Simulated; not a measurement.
# By hand: energy of one form of GaP over another

We look at the energy of one form of GaP over another. The value is E(A) − E(B), in meV per atom.

A: GaP (wurtzite, P6₃mc), 4 atoms in the cell; this is a structure built by hand that this text hasn't matched to a measured one.
```yaml
crystal:
  lattice:
    - [3.88139, 0.00000, 0.00000]
    - [-1.94069, 3.36138, 0.00000]
    - [0.00000, 0.00000, 6.39513]
  atoms:
    - { symbol: Ga, position: [0.33333, 0.66667, 0.99995] }
    - { symbol: Ga, position: [0.66667, 0.33333, 0.49995] }
    - { symbol: P, position: [0.33333, 0.66667, 0.37405] }
    - { symbol: P, position: [0.66667, 0.33333, 0.87405] }
```

B: GaP (zinc blende, F-43m), 2 atoms in the cell. Conventional cell: a = b = c = 5.5057 Å, α = β = γ = 90.00°.

Method: PAW, neutral cells at 0 K with nuclei at rest, on structures from PBE. The program runs with its PAW set soft_1. Other levels take these structures. The lattices are those relaxed with PBE, so at other levels the solids can be strained, which adds to the spread. A dispersion term (D3(BJ), or D4 for r2SCAN) was computed beside these levels and is taken off wherever the name lacks it. Space groups of crystals are read within 0.01 Å.

Total energies of the cells in eV, at zero smearing width. They compare only within one column; the weights balance every element.

```json
[
 {"cell": "A: GaP (wurtzite)", "atoms": "4", "weight": "+1", "PBE": "-9079.09254", "RPBE": "-9096.76884"},
 {"cell": "B: GaP (zinc blende)", "atoms": "2", "weight": "−2", "PBE": "-4539.56457", "RPBE": "-4548.40263"}
]
```

PBE: (-9079.09254) − 2 × (-4539.56457) = 0.037 eV; dividing by 4 atoms gives 9 meV/atom.

RPBE: (-9096.76884) − 2 × (-4548.40263) = 0.036 eV; dividing by 4 atoms gives 9 meV/atom.

What follows from the PBE value: Against the thermal energy at 300 K, k_BT = 25.9 meV, the difference of 9.2 meV per atom is 0.36 k_BT. To turn the order at 1000 K, where k_BT = 86.2 meV, the higher one would need 0.11 k_B per atom more entropy.
